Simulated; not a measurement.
Consider the energy of the free V sheet (cell A) over V (bcc, Im-3m). Reaction: V (bcc) → cell A. A negative value means that the right-hand side lies lower. The value is per atom of the right-hand side.

Cell A: a sheet of composition V, 1 atom, square cell of 2.30 Å (5.3 Å²), symmetry P4/mmm, 0.0 Å thick under 16 Å of vacuum, in-plane vectors relaxed; planes from bottom to top: V; a model cell; spin state with PBE: no moments, k-point mesh 24×24×1.
```
V
1.0
    2.29766     0.00000     0.00000
    0.00000     2.29766     0.00000
    0.00000     0.00000    16.00000
V
1
Direct
  0.00000   0.00000   0.50000
```

Reference: V (bcc, Im-3m), 1 atom in the cell; spin state with PBE: no moments, k-point mesh 28×28×28 on the run's own vectors. Conventional cell: a = 2.9991 Å, b = 2.9991 Å, c = 2.9991 Å, α = 90.00°, β = 90.00°, γ = 90.00°.

All numbers come from an electronic-structure code, plane waves with PAW, its PAW set soft_1, cutoff 420 eV, 500 eV for r2SCAN. The structures are at rest with PBE; other levels are single points on them. Neutral cells; Fermi-Dirac smearing of at most 0.10 eV in the solids, energies taken to zero width. The lattices are those relaxed with PBE, so at other levels the solids can be strained, which can change the spread. A dispersion term (D3(BJ), or D4 for r2SCAN) was computed beside these levels and is taken off wherever the name lacks it. Static lattices, no vibrational contributions. Cell A holds one atom and was kept square, so other cell shapes, buckling and antiferromagnetic order, which may lie lower, weren't tried.

Question: What value does PBE give?

Answer: 2177 meV/atom, for V (bcc) → cell A.

Question: What do the other levels give, and how wide is the spread?

Answer: 
```csv
Functional,value (meV/atom),less PBE
r2SCAN,2288,111
```

The levels span 111 meV/atom, from PBE (2177) to r2SCAN (2288).
